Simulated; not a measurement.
## Computed paths: interstitial H in RbCl (Fm-3m), charge state +1

Consider interstitial H in RbCl (Fm-3m), charge state +1. Calculation: PBE, PAW (plane waves to 420 eV).

Settings: 64 host sites, the relaxed PBE lattice, the Γ point alone, smearing 0.01 eV, spin-restricted, no image-charge correction. No zero-point or tunnelling terms. The charge state is imposed; whether it is stable for some Fermi level was not computed. Sites that were not tried may lie lower.

Barriers: single points on a 2×2×2 k-point mesh shifted by half a step at the bands' geometries.

```tsv
Route	Start site over the lowest site run (eV)	Hop (Å)	Forward barrier (eV)	Backward barrier (eV)	Neighbours at the start	Neighbours at the saddle	Saddle order	Forward, on the band's own sampling (eV)
a concerted move, in which H travels most	0.00	2.35	0.39	0.39	2 Cl at 1.58 Å	Cl at 1.32 Å	not checked, on a symmetry element	0.39
```

Paths come from climbing-image nudged elastic band runs.  A band can be held on a symmetry element, so unchecked saddle points there may be too high.

The whole set of runs took around 2.1 core-hours (rough).
